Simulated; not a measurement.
A structure of Au 3C slid on a slip plane off equilibrium:

```xyz
9
Lattice="2.9401 0.0000 0.0000 -1.4700 2.5462 0.0000 0.0000 0.6790 21.6050" Properties=species:S:1:pos:R:3 pbc="T T T"
Au     0.0000     0.0000     0.0000
Au     0.0000     1.6974     2.4006
Au     0.0000     3.3949     4.8011
Au     0.0000     0.0000     7.2017
Au     0.0000     1.6974     9.6022
Au     0.0000     3.3949    12.0028
Au     0.0000     0.0000    14.4034
Au     0.0000     1.6974    16.8039
Au     0.0000     3.3949    19.2045
```

Calculation: PBE (plane waves to 420 eV, PAW). Scalar-relativistic, without spin–orbit coupling. Its k-point mesh 27×27×5, Fermi–Dirac width 0.1 eV.

Problem. What forces act on the atoms (eV/Å, in the order given)?

Solution. 
```csv
atom,Fx,Fy,Fz
Au1,0.000,-0.075,0.239
Au2,0.000,0.027,0.021
Au3,0.000,0.000,0.003
Au4,0.000,0.000,0.000
Au5,0.000,0.000,0.000
Au6,0.000,0.000,0.000
Au7,0.000,0.000,-0.003
Au8,0.000,-0.027,-0.021
Au9,0.000,0.075,-0.239
```
